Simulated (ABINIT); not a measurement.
# Several settings converged on Cu (Fm-3m, 1 atom in the cell)

```yaml
crystal:
  lattice:
    - [0.00000, 1.81042, 1.81042]
    - [1.81042, 0.00000, 1.81042]
    - [1.81042, 1.81042, 0.00000]
  atoms:
    - { symbol: Cu, position: [0.00000, 0.00000, 0.00000] }
```

Base method: PBE, PAW (JTH v2.0 PBE PAW) (plane waves; ABINIT 10.0.3).

Base settings: pseudos = [Cu.GGA_PBE-JTH.xml]; ecut = 816 eV; pawecutdg = 1633 eV; pawxcdev = 0; ixc = 11; occopt = 7; tsmear = 0.1 eV; ngkpt = 8 8 8; nshiftk = 1; shiftk = 0 0 0.

The count of work is k-points × plane waves × bands × iterations; it is no time. Core times come from one kind of shared machine, to one figure; runs under 30 s give none.

**Shifted k-point meshes**

In this ladder: shiftk = 0.5 0.5 0.5.

Only quantities that move along the ladder and can be compared are tabulated.

| ngkpt | free energy less the last step's (meV/atom) | pressure (GPa) | count of work / last | core time / last (rough) |
|---|---|---|---|---|
| 3 3 3 | 17.63 | 0.13 | 0.0082 | – |
| 5 5 5 | 3.63 | 0.44 | 0.037 | – |
| 7 7 7 | 3.31 | 0.64 | 0.067 | – |
| 9 9 9 | 2.13 | 0.60 | 0.13 | 0.2 |
| 11 11 11 | -1.55 | 0.31 | 0.29 | 0.3 |
| 13 13 13 | -0.81 | 0.35 | 0.42 | 0.4 |
| 16 16 16 | -0.21 | 0.33 | 0.71 | 0.7 |
| 18 18 18 | 0.00 | 0.35 | 1.0 | 1 |

Coarsest ngkpt that holds the pressure within 0.1 GPa of the last step, with all finer ones: 11 11 11, at 0.29 of the last step's count of work and about 0.3 of the last step's time; the step before is off by 0.25 GPa.

Coarsest ngkpt that holds the free energy within 5 meV/atom of the last step, with all finer ones: 5 5 5, at 0.037 of the last step's count of work; the step before is off by 18 meV/atom.

Two neighbours can agree and both be off: 5 5 5 and 7 7 7 differ by 0.31 meV/atom in the free energy, yet lie about 3.3 meV/atom from the last step.

**The k-point mesh at a smearing width of 0.3 eV**

In this ladder: tsmear = 0.3 eV.

Only quantities that move along the ladder and can be compared are tabulated.

```csv
ngkpt,free energy less the last step's (meV/atom),pressure (GPa),count of work / last,core time / last (rough)
6 6 6,54.38,1.56,0.017,–
7 7 7,-35.40,0.21,0.030,–
8 8 8,24.99,0.98,0.040,–
10 10 10,9.18,0.52,0.051,–
12 12 12,2.31,0.42,0.096,0.1
17 17 17,0.67,0.38,0.21,0.2
25 25 25,0.18,0.41,0.61,0.6
30 30 30,0.00,0.41,1.0,1
```

Coarsest ngkpt that holds the pressure within 0.1 GPa of the last step, with all finer ones: 12 12 12, at 0.096 of the last step's count of work and about 0.1 of the last step's time; the step before is off by 0.11 GPa.

Coarsest ngkpt that holds the free energy within 0.5 meV/atom of the last step, with all finer ones: 25 25 25; the step before is off by 0.67 meV/atom.

**The SCF threshold**

In this ladder: tolvrs = default.

The mesh stays at the base's, so the ladder's end is converged at best in this setting alone.

Only quantities that move along the ladder and can be compared are tabulated.

| toldfe | free energy less the last step's (meV/atom) | pressure (GPa) | count of work / last |
|---|---|---|---|
| 0.0037 Ha | -69.68 | 60.60 | 0.11 |
| 0.00037 Ha | 0.00 | 0.76 | 0.20 |
| 3.7e-05 Ha | 0.00 | 0.76 | 0.20 |
| 3.7e-06 Ha | 0.00 | 0.76 | 0.20 |
| 3.7e-07 Ha | 0.00 | 0.67 | 0.22 |
| 3.7e-08 Ha | 0.00 | 1.52 | 0.28 |
| 3.7e-09 Ha | 0.00 | 1.22 | 0.37 |
| 3.7e-12 Ha | 0.00 | 1.22 | 0.41 |
| 3.7e-14 Ha | 0.00 | 1.23 | 1.0 |

Coarsest toldfe that holds the free energy within 5 meV/atom of the last step, with all finer ones: 0.00037 Ha, at 0.20 of the last step's count of work; the step before is off by 70 meV/atom.

Coarsest toldfe that holds the pressure within 0.2 GPa of the last step, with all finer ones: 3.7e-09 Ha, at 0.37 of the last step's count of work; the step before is off by 0.29 GPa.

Two neighbours can agree and both be off: 0.00037 Ha and 3.7e-05 Ha differ by 0.00 GPa in the pressure, yet lie about 0.46 GPa from the last step.

On the base run: the starting cell has typed, rounded lattice constants, without a prior relaxation at this level. Its lattice was rescaled by up to half a per cent. Spin polarisation is off.
